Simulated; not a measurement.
Structures of equal composition on the (0001) surface of hcp Ru: a pseudomorphic layer of Ge in the host's stacking; a pseudomorphic layer of Ge in the other hollow. The slabs share one bottom face, and each structure is named by its start. These are constructed structures in small cells; real faces may alloy, dewet or reconstruct in larger ones, and not all known structures of the face are among them. Slabs of about 11 Å, Fermi-Dirac smearing of 0.1 eV. Bottom of the slabs: a bare face, its two planes held. Relaxed from the named starts with such symmetry as they have, on meshes of like density; energies extrapolated to zero smearing; spin only where a row says so; no spin-orbit coupling, no U. Brackets mark spin-polarised runs, whose order is one that fits the cell.

These are PBE (plane waves to 420 eV, PAW) values and carry that method's errors.

Question: Order them by energy per 1x1 cell (lowest first) at the level PBE.

Answer: a pseudomorphic layer of Ge in the host's stacking (0.000 eV), a pseudomorphic layer of Ge in the other hollow (0.027 eV)
